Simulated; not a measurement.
Consider a (001) superlattice of 6 double layers of AlSb and 6 of InAs (both in the zinc blende type), in-plane lattice that of AlSb; the cell holds Al6Sb6In6As6; its two interfaces are unlike, and offsets are their mean.

These are PBE (plane waves to 420 eV, PAW) values and carry that method's errors. No spin–orbit coupling; with elements this heavy it can move edges by tenths of an eV. Its k-point mesh 7×7×1, Fermi–Dirac width 0.01 eV.

Predict its period and gap.


* **period**: 37.05 Å
* **in-plane lattice vector**: 4.404 Å
* **strain of bulk InAs held on this lattice, in plane and along the normal**: +0.66 %, then -0.79 %
* **PBE gap of the superlattice over the mesh and listed points off it**: 0.08 eV
